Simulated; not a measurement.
# CsPbBr3 under a change: uniaxial strain ε_zz = +2.40 %

Consider CsPbBr$_{3}$ in the cubic perovskite structure (space group Pm-3m, No. 221; a = 5.770 Å). Axes: x, y, z lie along the cube axes.

Perturbation: uniaxial strain ε_zz = +2.40 %, all other strain components held at zero; the atoms relax in the strained cell.

Level of theory: LDA, PAW, cutoff 420 eV, no spin-orbit coupling. k-mesh 6×6×6 (Γ-centred); smearing 0.05 eV (Fermi–Dirac).

The volume per atom rises by 0.922 Å³ (38.42 Å³ → 39.35 Å³) and the space group becomes P4/mmm (No. 123) (base: Pm-3m (No. 221)). The shortest interatomic distance remains 2.885 Å and the energy goes up by 3.9 meV/atom. The pressure (mean of the normal stresses, compression positive) goes from zero to -0.54 GPa and the band gap drops by 0.02 eV to 1.15 eV. The gap character is direct at A and the electron mass comes out as 0.073 mₑ along z, 0.67 mₑ across (at A). The hole mass becomes 0.13 mₑ along z, 0.11 mₑ across (at A) (base: 0.11 mₑ (at R)) and the valley order (the lowest conduction-band minima on the path, energy above the VBM, named in the base's zone) goes from R along ⟨111⟩ 1.17 eV; Γ 2.42 eV to R along [111] 1.15 eV; Γ 2.54 eV. The stress (xx, yy, zz, yz, xz, xy; compression positive) is (-0.16, -0.16, -1.29, 0.00, 0.00, 0.00) GPa.

Final structure:

```yaml
crystal:
  lattice:
    - [5.77022, 0.00000, 0.00000]
    - [0.00000, 5.77022, 0.00000]
    - [0.00000, 0.00000, 5.90871]
  atoms:
    - { symbol: Cs, position: [0.00000, 0.00000, 0.00000] }
    - { symbol: Pb, position: [0.50000, 0.50000, 0.50000] }
    - { symbol: Br, position: [0.50000, 0.00000, 0.50000] }
    - { symbol: Br, position: [0.00000, 0.50000, 0.50000] }
    - { symbol: Br, position: [0.50000, 0.50000, 0.00000] }
```

Cost of the whole job for the changed cell (relaxation, final SCF and bands): very roughly 70 core-seconds.

With Pb present, leaving out spin-orbit coupling strongly changes the conduction-band edge, and so the gap and the electron masses. Masses are band curvatures over ±0.01 Å⁻¹ around the edge. Stability against distortions was not tested. Many cubic perovskites are stable only at high temperature; tilts and polar distortions were not tested. This is not the structure that CsPbBr3 has at room temperature and ambient pressure. k-point labels follow each cell's own Brillouin zone.
